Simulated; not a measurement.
Cubic perovskite RbCaF₃ (cubic form, which distorts at low temperature) was calculated with rVV10 (PAW).

Numerical settings: plane-wave cutoff 520 eV, 8×8×8 k mesh, Fermi–Dirac smearing 0.01 eV, scalar-relativistic PAW data made under PBE.

The cell is scaled about its equilibrium volume:

```
V (Å³/atom)  P (GPa)  direct gap at Γ (eV)  smallest gap on the k mesh (eV)
-----------  -------  --------------------  -------------------------------
16.739          3.88                 6.665                            6.572
17.095          2.44                 6.560                            6.452
17.452          1.15                 6.459                            6.339
17.808          0.00                 6.361                            6.230
18.164         -1.03                 6.267                            6.126
18.520         -1.94                 6.176                            6.027
18.876         -2.76                 6.088                            5.932
```

The fundamental gap (6.23 eV at the equilibrium volume, with added k points) lies elsewhere than Γ–Γ.

Note: the relaxation could not lower the start's symmetry, so the cell can be a saddle point above a distorted one.

Spin–orbit coupling is not included.

The program is a code for electronic structure.
